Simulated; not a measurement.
Results of r²SCAN (PAW) for L1₂ (Cu3Au-type) Cu₃Au.

Settings: plane-wave cutoff 600 eV, 18×18×18 k mesh, Fermi–Dirac smearing 0.097 eV (set by the program), no spin polarisation, scalar-relativistic PAW data made under PBE.

Computed at the level's own relaxed cell.

```xyz
4
Lattice="3.7343 0.0000 0.0000 0.0000 3.7343 0.0000 0.0000 0.0000 3.7343" Properties=species:S:1:pos:R:3 pbc="T T T"
Cu     0.0000     1.8672     1.8672
Cu     1.8672     0.0000     1.8672
Cu     1.8672     1.8672     0.0000
Au     0.0000     0.0000     0.0000
```

Give the elastic tensor (Voigt notation, GPa, ions relaxed, in the Cartesian axes of the cell as printed).


```
  203.2   139.7   139.7     0.0     0.0     0.0
  139.7   203.2   139.7     0.0     0.0     0.0
  139.7   139.7   203.2     0.0     0.0     0.0
    0.0     0.0     0.0    72.7     0.0     0.0
    0.0     0.0     0.0     0.0    72.7     0.0
    0.0     0.0     0.0     0.0     0.0    72.7
```

Spin–orbit coupling is not included; it can shift volumes and moduli of such heavy elements.

Static lattice: no zero-point or thermal effects.
